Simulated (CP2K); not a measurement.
Sensitivity of a calculation on a sheet of MgI2 (3 atoms in the cell) to its settings

```
MgI2
1.0
    4.01090     0.00000     0.00000
   -2.00545     3.47354     0.00000
    0.00000     0.00000    17.33512
Mg I
1 2
Direct
  0.00000   0.00000   0.50000
  0.33333   0.66667   0.59620
  0.66667   0.33333   0.40381
```

Base run A: CP2K with PBE, GPW, DZVP-MOLOPT-SR-GTH basis, GTH-PBE potentials (GTH_POTENTIALS), self-consistent single point.

Its settings: CUTOFF = 1000 Ry; REL_CUTOFF = 50 Ry; SMEAR/METHOD = FERMI_DIRAC; ELECTRONIC_TEMPERATURE = 1160.45 K; KPOINTS/SCHEME = MONKHORST-PACK 5 5 1; XC_FUNCTIONAL = PBE; Mg/BASIS_SET = DZVP-MOLOPT-SR-GTH; Mg/POTENTIAL = GTH-PBE-q10; I/BASIS_SET = DZVP-MOLOPT-SR-GTH; I/POTENTIAL = GTH-PBE-q7; METHOD = GPW; EPS_DEFAULT = 1e-10; NGRIDS = 5; SCF_GUESS = ATOMIC; EPS_SCF = 1e-06; MAX_SCF = 100; ADDED_MOS = 5; MIXING/METHOD = BROYDEN_MIXING; MIXING/ALPHA = 0.3; MIXING/NBUFFER = 8.

The starting cell was generated: these elements placed on a structure prototype, without a prior relaxation; it need not be a known phase or ordering of this composition. Its lattice was rescaled in the plane by a random factor within 2.5 % of one. Spin-orbit coupling is off. Values carry the incompleteness of an atom-centred basis. Another mesh or the band path of this cell gives a smaller gap, so this value is not converged in the mesh.

ΔF is the free energy per atom less that of run A. A dash stands where there is no value to compare (another energy zero or no entropy term, no result, no spin, no clean gap, or a mesh too coarse for one). 

Run A gave: largest force (eV/Å) 0.589; gap on the mesh (eV) 3.884; k-points 13.

Runs:
- B: lattice scaled in the plane by 0.985; CUTOFF: 1000 Ry → 600 Ry
- C: FULL_GRID: default → T
- D: EPS_SCF: 1e-06 → 0.001
- E: SMEAR/METHOD: FERMI_DIRAC → MARZARI_VANDERBILT; ELECTRONIC_TEMPERATURE: 1160.45 K → default; SIGMA: default → 0.3 eV
- F: ELECTRONIC_TEMPERATURE: 1160.45 K → 9283.61 K
- G: KPOINTS/SCHEME: MONKHORST-PACK 5 5 1 → MONKHORST-PACK 9 9 1
- H: MIXING/NBUFFER: 8 → 2
- I: REL_CUTOFF: 50 Ry → 60 Ry
- J: POISSON/PERIODIC: default → XY; POISSON_SOLVER: default → ANALYTIC

Question: What does run G change against A?

Answer: The free energy goes down by 2.8 meV/atom, the largest force moves little (0.589 to 0.592 eV/Å) and the gap on the mesh goes from 3.884 to 3.737 eV.

Question: What does run B change against A?

Answer: The free energy rises by 21.2 meV/atom, the largest force goes from 0.589 to 0.732 eV/Å and the gap on the mesh goes from 3.884 to 3.854 eV.

Question: What does run F change against A?

Answer: The free energy goes down by 80.2 meV/atom and the largest force goes from 0.589 to 0.758 eV/Å.

```csv
run,ΔF (meV/atom),largest force (eV/Å),gap on the mesh (eV),k-points
A,0.00,0.589,3.884,13
B,21.2,0.732,3.854,13
C,0.00,0.589,3.884,25
D,0.00,0.592,3.882,13
E,0.00,0.589,3.884,13
F,-80.2,0.758,–,13
G,-2.8,0.592,3.737,41
H,0.00,0.589,3.884,13
I,0.00,0.589,3.884,13
J,0.22,0.587,3.884,13
```
